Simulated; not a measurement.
The parent structure is Cu3SbS4 (space group I-42m, No. 121; a = 5.3398 Å, c = 10.6351 Å). Axes: x, y, z lie along a, b, c of the conventional cell.

Method: PBEsol (PAW, spin-orbit coupling left out).

Strains are applied to the cell and any free atomic positions relax.

One change was made to it. Results:

The energy increases by 5.3 meV/atom; the pressure (mean of the normal stresses, compression positive) goes from zero to -2.3 GPa; the band gap remains zero in PBEsol, which wrongly closes the gap of this semiconductor.

Q: Which of these changes matches the shifts?
A. uniaxial strain ε_zz = +1.50 %
B. uniaxial strain ε_zz = +0.75 %
C. uniaxial strain ε_zz = +3.00 %

A: C, uniaxial strain ε_zz = +3.00 %. For comparison, the energy relative to the base in the other runs: uniaxial strain ε_zz = +0.75 % gives +0.3 meV/atom; uniaxial strain ε_zz = +1.50 % gives +1.4 meV/atom.

All runs use a 12×12×12 k-mesh. Spin-orbit coupling, missing from the scalar runs, can matter with Sb. No phonon test of stability was made. The final runs are not spin-polarised.
